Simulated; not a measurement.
**(BN)7/(BeO)7 wurtzite (11-20) superlattice on BeO (BN held in this type, which need not be the stable form)**

A (11-20) superlattice of 7 layers of BN and 7 of BeO (both in the wurtzite type), in-plane lattice that of BeO; the cell holds B14N14Be14O14 (BN held in this type, which need not be the stable form). Offsets are the edge of BeO less that of BN.

Level of theory: PBE (plane waves to 420 eV, PAW). Scalar-relativistic, without spin–orbit coupling; PBE gaps are too small against experiment. Its k-point mesh 5×6×2, Fermi–Dirac width 0.01 eV.

| Property | Value |
|---|---|
| period | 18.38 Å |
| in-plane lattice vector | 4.697 Å |
| strain of bulk BN held on this lattice, in plane and along the normal | +6.16 and +4.26 %, then -0.85 % |
| PBE gap of the superlattice over the mesh and listed points off it | 5.74 eV |
| valence offset, BeO less BN (PBE) | -2.58 eV |
| conduction offset, BeO less BN (PBE) | -0.32 eV |
| alignment (PBE) | type II (staggered) |

```
CELL_PARAMETERS angstrom
      4.69697     0.00000     0.00000
      0.00000     4.40451     0.00000
      0.00000     0.00000    18.37775
ATOMIC_POSITIONS crystal
  B  0.99178 0.99816 0.99975
  N  0.98684 0.36020 0.99942
  B  0.67489 0.49816 0.99975
  N  0.67983 0.86020 0.99942
  B  0.50478 0.98892 0.06610
  N  0.49607 0.36581 0.06564
  B  0.16189 0.48892 0.06610
  N  0.17059 0.86581 0.06564
  B  0.00298 0.99068 0.13551
  N  0.99875 0.36657 0.13576
  B  0.66369 0.49068 0.13551
  N  0.66792 0.86657 0.13576
  B  0.50294 0.99029 0.20442
  N  0.49832 0.36625 0.20442
  B  0.16373 0.49029 0.20442
  N  0.16835 0.86625 0.20442
  B  0.00298 0.99068 0.27334
  N  0.99875 0.36657 0.27308
  B  0.66369 0.49068 0.27334
  N  0.66792 0.86657 0.27308
  B  0.50478 0.98892 0.34274
  N  0.49607 0.36581 0.34320
  B  0.16189 0.48892 0.34274
  N  0.17059 0.86581 0.34320
  B  0.99178 0.99816 0.40909
  N  0.98684 0.36020 0.40943
  B  0.67489 0.49816 0.40909
  N  0.67983 0.86020 0.40943
  Be 0.50411 0.00085 0.48193
  O  0.51117 0.38782 0.48100
  Be 0.16256 0.50085 0.48193
  O  0.15549 0.88782 0.48100
  Be 0.99570 0.01057 0.55679
  O  0.00386 0.38729 0.55768
  Be 0.67097 0.51057 0.55679
  O  0.66281 0.88729 0.55768
  Be 0.49841 0.01012 0.63078
  O  0.50146 0.38773 0.63032
  Be 0.16825 0.51012 0.63078
  O  0.16520 0.88773 0.63032
  Be 0.99891 0.01015 0.70442
  O  0.00115 0.38787 0.70442
  Be 0.66776 0.51015 0.70442
  O  0.66552 0.88787 0.70442
  Be 0.49841 0.01012 0.77807
  O  0.50146 0.38773 0.77852
  Be 0.16825 0.51012 0.77807
  O  0.16520 0.88773 0.77852
  Be 0.99570 0.01057 0.85206
  O  0.00386 0.38729 0.85117
  Be 0.67097 0.51057 0.85206
  O  0.66281 0.88729 0.85117
  Be 0.50411 0.00085 0.92691
  O  0.51117 0.38782 0.92784
  Be 0.16256 0.50085 0.92691
  O  0.15549 0.88782 0.92784
```
